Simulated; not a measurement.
**PbO: transverse stress against strain**

PbO (litharge, P4/nmm, 20.318 Å³/atom at rest, c along z) under a strain ε along a (axis x), the other axes held. PBE-D3(BJ) in a plane-wave DFT program (PAW, default set), 420 eV, 8×8×7 Γ-centred mesh, Fermi-Dirac smearing 0.05 eV; ions are relaxed within the symmetry of each cell. Stress is positive for a compressed cell.

Here s stands for strain and y for stress zz.

```csv
strain (%),stress zz (GPa)
-3.00,?
-1.20,0.20
-0.60,0.10
0.00,0.00
0.60,-0.09
1.20,-0.18
```

Fit y of the 5 rows that show it with a straight line. Means: s 0, y 0.006. About the means, the sum of products is -0.57000 and the sum of squares of s is 3.6000; the slope is their ratio. Least squares gives y = 0.006 - 0.1583·s. Residuals (row less fit): 0.004, -0.001, -0.006, -0.001, 0.004; standard error 0.005 (degrees of freedom: 3). The slope gives the elastic constant C13 = 15.8 ± 0.3 GPa.

Task: What does the fit predict for y at s = -3.00, and how far is the calculated value from it?

Result: y = 0.006 - 0.1583 × (-3.0) = 0.481 GPa. The calculation gives 0.52 GPa, 0.039 GPa above the prediction (5.6 % of the range of y in the table). The row lies outside the fitted rows, so this is an extrapolation. The residuals of the fitted rows are about as small as the rounding, but they bow: positive at both ends and negative between, a sign of curvature.

One order more, fitted to all 11 runs of the series, follows each within 0.01, so the miss is the next term of a smooth law. Rows are the converged runs of the series near zero and its far end; series whose fitted rows scatter by over a few per cent of the range, as at a crossing or softening among them, aren't shown in this form. Most that stay on the fit to the last digits aren't either.
